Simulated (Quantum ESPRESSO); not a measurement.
**Quick settings and what they miss: LiTl (Pm-3m, 2 atoms in the cell)**

Self-consistent single point.

```xyz
2
Lattice="3.3579 0.0000 0.0000 0.0000 3.3579 0.0000 0.0000 0.0000 3.3579" Properties=species:S:1:pos:R:3 pbc="T T T"
Li     0.0000     0.0000     0.0000
Tl     1.6790     1.6790     1.6790
```

Method of the run: PBEsol, PseudoDojo standard norm-conserving (PBESOL) pseudopotentials (plane waves; Quantum ESPRESSO 7.5).

Base settings: ecutwfc = 75 Ry; occupations = smearing; smearing = fd; degauss = 0.0073499 Ry; potentials = {Li: Li.upf, Tl: Tl.upf}; K_POINTS = automatic 10 10 10 0 0 0; conv_thr = 1e-10 Ry; mixing_beta = 0.4.

Tight run (finer mesh or higher cutoff; not a proven limit): ecutwfc: 75 Ry → 105 Ry; conv_thr: 1e-10 Ry → 7.3e-11 Ry; K_POINTS: automatic 10 10 10 0 0 0 → automatic 14 14 14 0 0 0. It gave Fermi level (on the code's own zero) 9.34 eV; pressure 2.00 GPa.

Quick runs, as changes from the base:
- A: the base itself
- B: ecutwfc: 75 Ry → 60 Ry; K_POINTS: automatic 10 10 10 0 0 0 → automatic 2 2 2 0 0 0; potentials: PseudoDojo standard norm-conserving (LDA) [LDA (PW92)]
- C: ecutwfc: 75 Ry → 38 Ry; smearing: fd → mp; degauss: 0.0073499 Ry → 0.0147 Ry; conv_thr: 1e-10 Ry → 7.3e-06 Ry; K_POINTS: automatic 10 10 10 0 0 0 → automatic 4 4 4 0 0 0
- D: ecutwfc: 75 Ry → 38 Ry; conv_thr: 1e-10 Ry → 7.3e-06 Ry; K_POINTS: automatic 10 10 10 0 0 0 → automatic 2 2 2 1 1 1
- E: ecutwfc: 75 Ry → 60 Ry; smearing: fd → cold; degauss: 0.0073499 Ry → 0.0147 Ry; K_POINTS: automatic 10 10 10 0 0 0 → automatic 6 6 6 0 0 0
- F: degauss: 0.0073499 Ry → 0.0147 Ry; K_POINTS: automatic 10 10 10 0 0 0 → automatic 4 4 4 1 1 1; potentials: PseudoDojo standard norm-conserving (LDA) [LDA (PW92)]

Energies are extrapolated to zero smearing width, which holds to low order in the width alone (under cold and Methfessel-Paxton smearing the free energy itself is taken).

Dashes: energy of B, F, another energy zero.

† marks runs with another functional, U, potentials or spin treatment: their distance from the tight run is not a convergence error alone.

The count of work is k-points × plane waves × bands × iterations; it is no time. 

The starting cell comes from a database of computed structures (which also holds hypothetical and non-ambient phases and stackings), without a prior relaxation at this level. Its lattice was rescaled by a random factor within 2.5 % of one.

```tsv
run	energy less tight (meV/atom)	pressure less tight (GPa)	count of work / tight
A	-8.0	-0.30	0.28
B†	–	-0.48	0.016
C	992.7	-44.63	0.0084
D	2818.1	-35.32	0.00080
E	23.2	-0.85	0.072
F†	–	-0.94	0.020
```

Among the runs at the tight run's level, the energy misses run from 8.0 to 2818.1 meV/atom.
